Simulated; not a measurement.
Consider a 24-atom cell of (Hf,Ce)O2 started in the polar orthorhombic (Pca2_1) structure, site fractions Hf 0.750, Ce 0.250, short-range order 0.00 among the nearest mixed sites of the first mixed sublattice (0 is random, a negative value favours unlike neighbours), space group Pc at the end. Its start:

```xyz
24
Lattice="5.3647 0.0000 -0.0306 0.0000 10.3210 0.0000 -0.0295 0.0000 5.1938" Properties=species:S:1:pos:R:3 pbc="T T T"
Hf     2.8643     3.7306     1.3117
Hf     2.8443     8.9785     1.3989
Hf     5.1452     3.7598     3.8996
Ce     5.2748     9.0561     4.0148
Hf     2.4629     1.4007     3.9149
Ce     2.5924     6.4254     4.0301
Hf     0.1819     1.4299     1.3270
Hf     0.1619     6.5029     1.4142
O      4.5222     4.9190     0.4084
O      4.5205    10.1108     0.7012
O      3.4481     4.7052     3.0441
O      3.3262    10.0428     3.1519
O      0.7658     0.4553     3.0594
O      0.6438     5.4387     3.1672
O      1.8399     0.2415     0.4236
O      1.8382     5.3707     0.7165
O      1.4954     2.7638     2.5774
O      1.4762     7.9114     2.6586
O      1.2042     2.7253    -0.0188
O      1.2978     7.8425     0.1971
O      3.8865     2.4352    -0.0341
O      3.9801     7.6389     0.1819
O      4.1777     2.3967     2.5621
O      4.1586     7.5701     2.6433
```

Computed with PBE (plane waves to 420 eV, PAW). Scalar-relativistic, without spin–orbit coupling; the runs are not spin-polarised; PBE gaps are too small against experiment; cerium has no Hubbard term. Its k-point mesh 4×2×4, Fermi–Dirac width 0.01 eV.

Problem. Predict the alloy's volume, bond lengths and gap.

Solution. 
* **volume per atom**: 12.08 Å³
* **Hf–O bonds (within 1.22 times the sum of covalent radii)**: 2.176 Å on average, from 2.028 to 2.373 (42)
* **Ce–O bonds (within 1.22 times the sum of covalent radii)**: 2.380 Å on average, from 2.171 to 2.834 (16)
* **PBE gap over the mesh and listed points off it**: 1.88 eV
